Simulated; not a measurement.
## A computed series for Nb: point defects

Start from a 12-atom supercell of Nb in the bcc (W type) structure (space group Im-3m, No. 229) at its relaxed geometry.

```xyz
12
Lattice="-3.3027 3.3027 3.3027 3.3027 -3.3027 3.3027 4.9540 4.9540 -1.6513" Properties=species:S:1:pos:R:3 pbc="T T T"
Nb     0.0000     0.0000     0.0000
Nb     1.6513    -1.6513     1.6513
Nb    -1.6513     1.6513     1.6513
Nb     0.0000     0.0000     3.3027
Nb     1.6513     1.6513     1.6513
Nb     3.3027     3.3027     0.0000
Nb     3.3027     0.0000     3.3027
Nb     4.9540     1.6513     1.6513
Nb     0.0000     3.3027     3.3027
Nb     1.6513     4.9540     1.6513
Nb     1.6513     1.6513     4.9540
Nb     3.3027     3.3027     3.3027
```

One neutral defect a cell, atoms relaxed at fixed cell.

Method: r2SCAN (plane waves to 500 eV, PAW, no spin-orbit coupling).

```tsv
case	largest displacement of a host atom from its site in the perfect cell	pressure
perfect supercell	–	0.3 GPa
Mo on a Nb site (arrangement B)	0.06 Å	-2.0 GPa
Mo on a Nb site, symmetric start (arrangement A)	0.06 Å	-2.0 GPa
Ta on a Nb site (arrangement B)	0.02 Å	0.4 GPa
Ta on a Nb site, symmetric start (arrangement C)	0.02 Å	0.4 GPa
Ta on a Nb site (arrangement A)	0.02 Å	0.4 GPa
```

In so small a cell the defect repeats every few ångströms: this is an ordered compound, not a dilute defect. Defects with a symmetric start kept the site's symmetry and may sit on a saddle; the others started slightly shaken. The final runs are not spin-polarised. An odd electron count without spin: Nb11Mo.

The program is a first-principles code.
